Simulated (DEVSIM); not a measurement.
Structure: Mo/Ta2O5/SiO2/n-Si capacitor, at 400 K.

Layer 1 from the left is Ta2O5, thickness (nm) 12.0. Layer 2 from the left is SiO2, thickness (nm) 0.910. Layer 3 from the left is Si, thickness (nm) 11000, Nd (cm⁻³) 2.6e15.

Metal gate on the left, work function 4.6 eV. Fixed charge at the semiconductor interface -4e11 cm⁻² (in units of +e); interface traps 1.2e12 cm⁻² eV⁻¹, uniform in energy, neutral level at 0.3 of the gap above the valence band.

This is a model device: material constants are rounded textbook-type values typed into the input, and sizes, dopings and lifetimes were drawn at random. Values at 300 K; Nc and Nv go as T^1.5, mobilities as T to minus their exponent, the gap by Varshni's rule with the affinity fixed.

Ta2O5: gap (eV) 4.4, affinity (eV) 3.3, permittivity 24. SiO2: gap (eV) 9, affinity (eV) 0.9, permittivity 3.9. Si: gap (eV) 1.124, affinity (eV) 4.05, permittivity 11.7, Nc (cm⁻³) 2.86e19, Nv (cm⁻³) 3.1e19, Varshni α (eV/K) 0.000473, Varshni β (K) 636.

DEVSIM, 1D Poisson equation in equilibrium, Boltzmann statistics, complete ionisation; no quantum confinement or tunnelling. Metal contacts follow the ideal Schottky-Mott rule: no Fermi-level pinning, no interface dipoles.

Question: What does the simulation give for the minimum of the low-frequency capacitance?

Answer: minimum of the low-frequency capacitance 0.188 μF/cm².
